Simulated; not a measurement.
**BN: response to strain**

Take BN in the zinc blende structure (space group F-43m, No. 216; a = 3.6247 Å) as the base. Axes: x, y, z lie along the cube axes.

Strains are applied to the cell and any free atomic positions relax; under biaxial strain the out-of-plane vector relaxes too.

All numbers come from an electronic-structure code, PBE, PAW, cutoff 420 eV, without spin-orbit coupling.

Candidates:
(a) biaxial strain −1.25 %, plane normal [111], relaxed out of plane
(b) biaxial strain +0.42 %, plane normal [111], relaxed out of plane
(c) biaxial strain −1.67 %, plane normal [111], relaxed out of plane
(d) biaxial strain +2.50 %, plane normal [111], relaxed out of plane
(e) biaxial strain −0.83 %, plane normal [111], relaxed out of plane

Q: Order them by out-of-plane strain, highest first.

A: (c) biaxial strain −1.67 %, plane normal [111], relaxed out of plane (+0.27 %), (a) biaxial strain −1.25 %, plane normal [111], relaxed out of plane (+0.20 %), (e) biaxial strain −0.83 %, plane normal [111], relaxed out of plane (+0.13 %), (b) biaxial strain +0.42 %, plane normal [111], relaxed out of plane (-0.07 %), (d) biaxial strain +2.50 %, plane normal [111], relaxed out of plane (-0.39 %)

Whether these cells are dynamically stable was not tested.
